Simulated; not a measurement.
AgInTe₂ (model structure, started from the chalcopyrite type, I-42d, No. 122, 8 atoms in the cell), treated with r²SCAN (PAW).

Run with plane-wave cutoff 560 eV, 8×8×8 k mesh, Fermi–Dirac smearing 0.01 eV, no spin polarisation, scalar-relativistic PAW data made under PBE.

Cell (relaxed at this level):

```cif
data_Ag2In2Te4
_chemical_formula_sum 'Ag2 In2 Te4'
_space_group_name_H-M_alt 'P 1'
_space_group_IT_number 1
_cell_length_a 7.90755
_cell_length_b 7.90755
_cell_length_c 7.90755
_cell_angle_alpha 131.339
_cell_angle_beta 131.339
_cell_angle_gamma 71.275
loop_
_space_group_symop_operation_xyz
  'x, y, z'
loop_
_atom_site_label
_atom_site_type_symbol
_atom_site_fract_x
_atom_site_fract_y
_atom_site_fract_z
_atom_site_occupancy
Ag1 Ag 0.75000 0.25000 0.50000 1
Ag2 Ag 0.00000 0.00000 0.00000 1
In1 In 0.25000 0.75000 0.50000 1
In2 In 0.50000 0.50000 0.00000 1
Te1 Te 0.12186 0.12500 0.49686 1
Te2 Te 0.62814 0.62500 0.50314 1
Te3 Te 0.37500 0.87814 0.00314 1
Te4 Te 0.87500 0.37186 0.99686 1
```

Task: What does this level give for the band gap and bulk modulus B0?

Result: 
- band gap = 0.55 eV (on the SCF k mesh)
- bulk modulus B0 = 41.6 GPa

Note: the bulk modulus is −V dP/dV from two relaxed cells at ±2 % in volume.

Spin–orbit coupling is not included; with these elements it can move the gap by several tenths of an eV or more.

Static lattice: no zero-point or thermal effects.

The result took around 21 core-minutes (rough).

A model structure was made by putting elements into a prototype or built by hand; here it ended with the formula and space group of a phase in our tables.
